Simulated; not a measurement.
The parent structure is TlCl in the CsCl type structure (space group Pm-3m, No. 221; a = 3.769 Å). Axes: x, y, z lie along the cube axes.

Level of theory: PBEsol, scalar-relativistic without spin-orbit coupling.

Modification: uniaxial strain ε_zz = +3.00 %, all other strain components held at zero; the atoms relax in the strained cell.

**Question.** Predict the stress tensor and what it implies for the stiffness.

**Answer.** Stress of the strained cell less that of the base (GPa, compression positive):
```
  -0.57    0.00    0.00
   0.00   -0.57    0.00
   0.00    0.00   -1.34
```

Then −Δσ_ii/ε with ε = 0.0300 gives secant stiffness values (nonlinear terms included at this strain): C33 ≈ 45 GPa, C13 ≈ 19 GPa and C23 ≈ 19 GPa.

No phonon test of stability was made.
